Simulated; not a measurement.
Band offsets of ZnSe less BeTe at a (110) junction, both in the zinc blende type on the lattice of GaAs, plain interfaces, from a 7/7 superlattice relaxed at PBE. Every level ran on that geometry; hybrids on coarser meshes.

Levels used, each named beside its values: PBE (plane waves to 420 eV, PAW); r2SCAN (plane waves to 500 eV, PAW); HSE06 (plane waves to 420 eV, PAW). Geometries and values that name no level are of the first. Scalar-relativistic, without spin–orbit coupling; with elements this heavy it can move edges by tenths of an eV. Its k-point mesh 6×4×1, Fermi–Dirac width 0.01 eV. HSE06 ran on meshes of its own (5×4×5, 4×3×1); its edges and gaps are taken over the mesh and over extra points off it, mostly where PBE has its edges.

| level | valence offset (eV) | conduction offset (eV) | alignment |
|---|---|---|---|
| PBE | -0.62 | -1.46 | type II |
| r2SCAN | -0.71 | -1.33 | type II |
| HSE06 edges, PBE line-up | [?] | [?] | [?] |
| HSE06 | [?] | [?] | – |

Problem. Some entries are withheld; supply them.

Solution. 
- HSE06 edges, PBE line-up, valence offset (eV): -0.81
- HSE06 edges, PBE line-up, conduction offset (eV): -1.21
- HSE06 edges, PBE line-up, alignment: type II
- HSE06, valence offset (eV): -0.85
- HSE06, conduction offset (eV): -1.25

Against the last row, PBE's valence offset differs by +0.23 eV and its conduction offset by -0.21 eV (PBE less that row).
